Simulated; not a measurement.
The parent structure is GaP in the zinc blende structure (space group F-43m, No. 216; a = 5.391 Å).

All numbers come from LDA (PAW, no SOC).

Base values:

- Width of the top valence band = 3.63 eV
- Smallest direct gap = 1.88 eV

The change: every lattice vector is shortened by 0.50 %, atoms relaxed at fixed cell.

Problem. What does the calculation give for the mean gap deformation potential ΔEg/Δln V (Eg is the fundamental gap, indirect from Γ to a point near X), width of the top valence band and smallest direct gap after the change?

Solution. The mean gap deformation potential ΔEg/Δln V comes out as +1.8 eV for the indirect gap, which narrows on compression; the width of the top valence band increases by 0.08 eV, from 3.63 eV to 3.71 eV; the smallest direct gap goes up by 0.13 eV to 2.01 eV.

The cells carry an imposed strain or load. No phonon test of stability was made.
